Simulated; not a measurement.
Starting structure for a constructed model of the (111) surface of fcc Ag, a layer of Ir in place of the third plane (bottom of the slab: a bare face, its two planes held).

```
CELL_PARAMETERS angstrom
      2.93338     0.00000     0.00000
     -1.46669     2.54038     0.00000
      0.00000     0.00000    28.00000
ATOMIC_POSITIONS crystal
  Ag 0.33333 0.66667 0.28701
  Ag 0.66667 0.33333 0.37255
  Ag 0.00000 0.00000 0.45809
  Ir 0.33333 0.66667 0.54277
  Ag 0.66667 0.33333 0.62745
  Ag 0.00000 0.00000 0.71299
```

Method: PBE (plane waves to 420 eV, PAW).

Slab: 6 atoms, 11.9 Å thick at the start with caps and adatoms (thin: gaps and levels are the slab's own); k 15x15x1, smearing 0.1 eV, dipole-corrected; 2 atoms held, the rest relaxed; start symmetry kept, larger cells not searched; no spin, no spin-orbit, no U. Held atoms (counted from 1): 1, 2.

Problem. Which atoms move most when this structure relaxes, how far, and what energy is gained?

Solution. the energy falls by 0.040 eV. In PBE it is, or lies within 0.01 eV a 1x1 cell of, the lowest of the 2 structures of its composition computed so far; subsurface sites and larger cells were not tried. Moves over a fifth of the largest (Å, atoms counted from 1):

| atom | Δx | Δy | Δz |
|---|---|---|---|
| Ag6 | 0.00 | 0.00 | -0.25 |
| Ag5 | 0.00 | 0.00 | -0.21 |
| Ir4 | 0.00 | 0.00 | -0.12 |

Path of the relaxation:

```csv
step,E − E_final (eV),largest force component (eV/Å)
1,0.040,0.284
2,0.024,0.401
3,0.000,0.047
4,0.000,0.005
```
